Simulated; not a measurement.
## A computed series for KPH2SO3: element substitutions

The parent structure is KPH$_{2}$SO$_{3}$ (space group Cm, No. 8; a = 6.5000 Å, b = 6.2655 Å, c = 5.9343 Å, α = γ = 90.00°, β = 109.55°).

Each row replaces one element on all its sites; cell and atoms are relaxed.

Levels (PAW): PBEsol (420 eV, scalar-relativistic without spin-orbit coupling); r2SCAN (500 eV, no spin-orbit coupling).

Band gaps by level, all at the geometries relaxed with PBEsol:

| case | PBEsol | r2SCAN |
|---|---|---|
| base | 4.58 eV | 5.29 eV |
| P → Sb | 2.33 eV | [?] |
| P → Si | 0.19 eV | [?] |

### Question
Complete the table.

### Answer

- P → Sb, r2SCAN: 2.86 eV
- P → Si, r2SCAN: 0.81 eV

The magnetic state is the one reached from the starting moments; the real material's order can differ, and small cells can't hold many antiferromagnetic ones. Single points use the geometry relaxed with PBEsol. Spin-orbit coupling, missing from the scalar runs, can matter with Sb. Whether these cells are dynamically stable was not tested. As relaxed here, KSbH2SO3 and KSiH2SO3 are hypothetical phases, not in the database extracts checked. A zero or small gap of KSiH2SO3 can be the functional's error rather than a property of the material.
